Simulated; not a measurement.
Consider the following.

```
CELL_PARAMETERS angstrom
      0.00000     3.10150     2.89886
      3.10150     0.00000     2.89886
      3.10150     3.10150     0.00000
ATOMIC_POSITIONS crystal
  Cd 0.00000 0.00000 0.00000
  Se 0.75000 0.75000 0.75000
```

Computed with PBEsol with spin-orbit coupling, rigid bands (plane waves, PAW). Condition of this run: uniaxial stress zz = 1 GPa (compression positive) (the target of the relaxation). How the cell was made: cell and atoms relaxed with PBEsol, then loaded as said.

Q: Predict the hole conductivity mass (n e² τ/σ) at 300 K and 1e+18 holes per cubic centimetre, by direction if it differs.

A: 0.66 (x), 0.66 (y), 0.24 (z) mₑ.

Q: And the band gap?

A: 0.29 eV at this level; semilocal functionals usually fall short of the measured gap.

Rigid bands, one relaxation time for all states, no polarons.
